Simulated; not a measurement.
zinc blende GaP, (001) cell, strained to InP +3.0% (held in plane at the lattice of InP strained by +3 %): strain +11.50 and +11.50 % in plane, -10.45 % along the normal after relaxing.

```yaml
crystal:
  lattice:
    - [4.34119, 0.00000, 0.00000]
    - [0.00000, 4.34119, 0.00000]
    - [0.00000, 0.00000, 4.93073]
  atoms:
    - { symbol: Ga, position: [0.00000, 0.00000, 0.00000] }
    - { symbol: P, position: [0.50000, 0.00000, 0.25000] }
    - { symbol: Ga, position: [0.50000, 0.50000, 0.50000] }
    - { symbol: P, position: [0.00000, 0.50000, 0.75000] }
```

Values marked by level come from PBE (plane waves to 420 eV, PAW); r2SCAN (plane waves to 500 eV, PAW); PBE with spin-orbit coupling (plane waves to 420 eV, PAW); HSE06 (plane waves to 420 eV, PAW); HSE06 with spin-orbit coupling (plane waves to 420 eV, PAW). Geometries and values that name no level are of the first. Values not marked SOC have no spin–orbit coupling; PBE gaps are too small against experiment. Its k-point mesh 7×7×6, Fermi–Dirac width 0.01 eV. HSE06 ran on meshes of its own (5×5×4, 4×4×4); its edges and gaps are taken over the mesh and over extra points off it, mostly where PBE has its edges.

All levels ran on one geometry.

```tsv
level	mesh	gap (eV)	valence edge over the mean potential (eV)	conduction edge (eV)
PBE	7×7×6	under 0.05	–	–
r2SCAN	7×7×6	0.20	2.84	3.04
HSE06	5×5×4	0.61	2.65	3.26
PBE+SOC	7×7×6	under 0.05	–	–
HSE06+SOC	4×4×4	0.61	2.65	3.26
```
